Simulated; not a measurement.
Band offset of ZnTe/CdTe (001) on CdTe by the potential line-up, from a (001) superlattice of 6 double layers of ZnTe and 6 of CdTe (both in the zinc blende type), in-plane lattice that of CdTe strained by -1 %; the cell holds Zn6Te12Cd6. Offsets are the edge of CdTe less that of ZnTe.

Calculation: PBE (plane waves to 420 eV, PAW). No spin–orbit coupling; with elements this heavy it can move edges by tenths of an eV. Its k-point mesh 5×5×1, Fermi–Dirac width 0.01 eV.

| quantity (eV) | ZnTe | CdTe |
|---|---|---|
| valence edge over the bulk's mean potential (PBE) | 0.504 | -0.107 |
| conduction edge over the same (PBE) | 1.074 | 0.474 |

In the superlattice the mean electrostatic potential energy in CdTe lies +0.427 eV against that in ZnTe (PBE).

### Question
Work out the offsets and the type of alignment.

### Answer
Valence: -0.107 − (0.504) + (+0.427) = -0.184 eV. Conduction: 0.474 − (1.074) + (+0.427) = -0.173 eV. The junction is type II (staggered).
